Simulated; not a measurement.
A run: Pd with a change (uniaxial stress, 8 GPa compression along z); Kohn–Sham DFT with the PBE functional, run with PAW and 420 eV plane waves, without spin-orbit coupling.

Input:

Input:
```yaml
crystal:
  lattice:
    - [0, 1.9727453695, 1.9727453695]
    - [1.9727453695, 0, 1.9727453695]
    - [1.9727453695, 1.9727453695, 0]
  atoms:
    - { symbol: Pd, position: [0, 0, 0] }
basis: { ecutwfc: 420, ecutrho_ratio: 4, xc_grid: 2, fft_grid_basis: typed }
kpoints: { mp_grid: { grid: [29, 29, 29] } }
hamiltonian:
  xc: pbe
  dispersion: none
  pseudopotentials: { kind: paw }
scf: { occupations: { method: fermi_dirac, width: 0.1 } }
relax: { f_tol: 0.005, max_steps: 50, cell: { stress_tol: 0.01, sigma_target: [0, 0, 8, 0, 0, 0] } }
output: { forces: true, stress: true }
checkpoint: { write: state.ck, write_every: 1000 }
```

Output (explanatory and most iteration lines left out):

```
Relaxation: its limit of steps is 50 (relax.max_steps)
Pseudopotential: Pd, paw, valence charge 18
Crystal: 1 atoms, lattice volume = 15.355 Å³
Basis set: ecut = 420 eV, 307 PW (Γ), exchange–correlation on 40×40×40 points (8 copies of the dense FFT grid, shifted against one another)
Bands: 13, of which v1, the nominal top of the filled ones, is band 9 counted from 1 (8 counted from 0)
Symmetry: 16 space group operations
k-points: 1800 of 24389
Functional: x = pbe(κ = 0.804, μ = 0.2195149727645171), c = pbe(β = 0.06672455060314922)
SCF iter   1: F=—  HF=-6972.885704 eV  |F-HF|=—  |Δ(HF+E_count)|=         —  Δρ=3.30e-3  dr2=1.07e-3  ethr=1.77e-3  ⟨swp⟩=5.0  Hψ=136129  notcnv=0
SCF iter   2: F=—  HF=-6972.885552 eV  |F-HF|=—  |Δ(HF+E_count)|=   1.52e-4  Δρ=1.44e-3  dr2=1.10e-4  ethr=5.95e-6  ⟨swp⟩=1.2  Hψ=38402  notcnv=0
SCF 1 converged in 6 iterations: F = -6972.885665 eV  dr2 = 1.73e-10
relax step   1: F+E_penalty+E_count = -6972.88566469 eV  Δ(F+E_penalty+E_count) = +0.000e0 eV  max|allowed force component| = 0.000e0 eV/Å  Δτ_max = 0.0000 Å  P = -0.003 GPa  Ω = 15.355 Å³  (6 SCF iters, dr2 threshold 1.00e-7 eV, accepted)
[... steps on the carried basis left out ...]
relax step  17: F+E_penalty+E_count = -6972.81763372 eV  Δ(F+E_penalty+E_count) = +4.974e-8 eV  max|allowed force component| = 0.000e0 eV/Å  Δτ_max = 0.0000 Å  P = +2.667 GPa  Ω = 15.353 Å³  stress off target by 6.33e-4 GPa  SCF on the basis re-selected at this cell (its energy is not comparable with the rows above)  (4 SCF iters)
SCF converged after 4 iterations
Free energy (F): -6972.817634 eV
Internal energy: -6972.765687 eV  (E = F + TS)
E sigma→0 (E₀):  -6972.791660 eV
Entropy (-TS):   -0.051947 eV (-51.947 meV/atom)
Fermi energy:    18.822635 eV
--- Forces (eV/Å), atoms counted from 1 ---
  atom   1  Pd    -0.00000000     0.00000000    -0.00000000
--- Stress (GPa, compression-positive) ---
       -0.000107       0.000000       0.000000
        0.000000      -0.000107       0.000000
        0.000000       0.000000       8.000633
  P = ⅓ Tr σ = 2.6668 GPa (26.668 kbar)
--- Relaxed structure (14 steps of the walk, 14 accepted, 3 SCFs on fresh bases) ---
  cell:  # Å, volume = 15.3531 Å³
    - [0.0, 2.3814486269480466, 1.353579624780554]
    - [2.3814486269480466, 0.0, 1.353579624780554]
    - [2.3814486269480466, 2.3814486269480466, 0.0]
  atoms:
    - { symbol: Pd, position: [0.0, 0.0, 0.0] }
```

Load acts through the strain it causes; cell and atoms are relaxed under it. sigma_target is in GPa, compression positive, in the order xx, yy, zz, yz, xz, xy. Beyond what the load breaks, stability against distortions was not tested. The final runs are not spin-polarised. The cell was made from Pd in the fcc (Cu type) structure (space group Fm-3m, No. 225) by this change: uniaxial stress, 8 GPa compression along z. Under uniaxial stress, 8 GPa compression along z the cell changed shape so far that it is another structure.
